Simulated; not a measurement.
The reference is AlSb in the zinc blende structure (space group F-43m, No. 216; a = 6.226 Å). Axes: x, y, z lie along the cube axes.

One thing is altered: biaxial strain +4.28 %, plane normal [001], relaxed out of plane (Cartesian); in-plane vectors clamped, the third vector and the atoms free.

Levels (PAW): PBE (420 eV, no SOC); r2SCAN (500 eV, no SOC); HSE06 (420 eV, no SOC); PBE+SOC (420 eV, with spin-orbit coupling).

At the geometry relaxed with PBE, these levels gave the following band gaps, in shuffled order: (a) 0.68 eV, (b) 0.94 eV, (c) 0.56 eV, (d) 1.23 eV.

**Question.** Match each gap to its level.

**Answer.** (a) PBE; (b) r2SCAN; (c) PBE+SOC; (d) HSE06.

Single points use the geometry relaxed with PBE. The spin-orbit shifts are approximate. With Sb present, leaving out spin-orbit coupling can change the band edges. Stability against distortions was not tested.
